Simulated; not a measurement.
Start of a relaxation of a single chain of FeTlI3 cut from its crystal, 10 atoms a period:

```
CELL_PARAMETERS angstrom
     23.50000     0.00000     0.00000
      0.00000    14.50000     0.00000
      0.00000     0.00000     4.24070
ATOMIC_POSITIONS crystal
  I  0.37939 0.38657 0.00000
  I  0.52525 0.39150 0.50000
  I  0.62061 0.61343 0.50000
  I  0.47475 0.60850 0.00000
  I  0.32839 0.61527 0.50000
  Fe 0.42207 0.50000 0.50000
  Tl 0.23653 0.48770 0.00000
  I  0.67161 0.38473 0.00000
  Fe 0.57793 0.50000 0.00000
  Tl 0.76347 0.51230 0.50000
```
Starting moments (μB, in the order of the record's atoms I I I I I Fe Tl I Fe Tl): 0.0 0.0 0.0 0.0 0.0 4.0 0.0 0.0 4.0 0.0.

All values below come from PBE+D3(BJ) (plane waves to 420 eV, PAW). Mesh 1×1×8. Collinear spin, started with parallel moments. Periodic along z alone, with about 11 Å of vacuum beside it. A model cut from a filed crystal. Values not marked SOC lack spin–orbit coupling. No Hubbard term is applied. Fermi–Dirac width 0.02 eV. Another spin order (moments alternating along the chain) lies lower. On relaxing, bonds broke or formed, so the name tells the start alone. Atoms and the period are free.

Q: What does it relax into, and how much energy is released?

A: The free energy falls by 0.848 eV a period.

```
CELL_PARAMETERS angstrom
     23.50000     0.00000     0.00000
      0.00000    14.50000     0.00000
      0.00000     0.00000     4.07013
ATOMIC_POSITIONS crystal
  I  0.38174 0.38272 0.00000
  I  0.52593 0.39001 0.50000
  I  0.61826 0.61728 0.50000
  I  0.47407 0.60999 0.00000
  I  0.33039 0.61594 0.50000
  Fe 0.42833 0.49716 0.50000
  Tl 0.26167 0.48950 0.00000
  I  0.66961 0.38406 0.00000
  Fe 0.57167 0.50284 0.00000
  Tl 0.73833 0.51050 0.50000
```
